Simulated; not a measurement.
Cost and result by functional for the adsorption energy of H2O on monolayer 1H WS2, one in a 3x3 cell, started at the site 'over W at depth 1.6 Å', in the program (plane waves, PAW). Single points on the PBE structure, on one kind of machine; costs are rough ratios of the slab run's core time (references not counted) to the cheapest single point. r2SCAN's cost holds its higher cutoff (500 against 420 eV). Differences are taken against HSE06 for comparison alone: no measured value is at hand, so the table doesn't rank accuracy. All four functionals ran on the same k-mesh.

Host crystal: monolayer 1H WS2, with a band gap (PBE, scalar-relativistic without spin-orbit coupling).

Set-up: 30 atoms; mesh 2x2x1; 0.01 eV smearing; dipole correction on; 1 atoms held, the rest relaxed; no symmetry held; no spin, no spin-orbit, no U, no dispersion correction. At the end no host atom lies within bonding distance. In PBE it is, or lies within 0.03 eV of, the lowest of the starts that converged. These notes are the PBE run's. Adsorption energies are against H2O(g). A negative adsorption energy means that the adsorbate is more stable on the surface than in its reference.

| functional | relative cost | adsorption energy (eV) | less HSE06 (eV) |
|---|---|---|---|
| RPBE | 1 | 0.00 | 0.03 |
| r2SCAN | 2 | -0.06 | -0.04 |
| HSE06 | 40 | -0.03 | 0.00 |
| PBE (the relaxed run's value) | – | -0.04 | -0.01 |

The values span 0.07 eV, while the single points' costs differ by a factor of roughly 40. Differences are of unrounded values.

The program is a quantum-chemistry and plane-wave code.
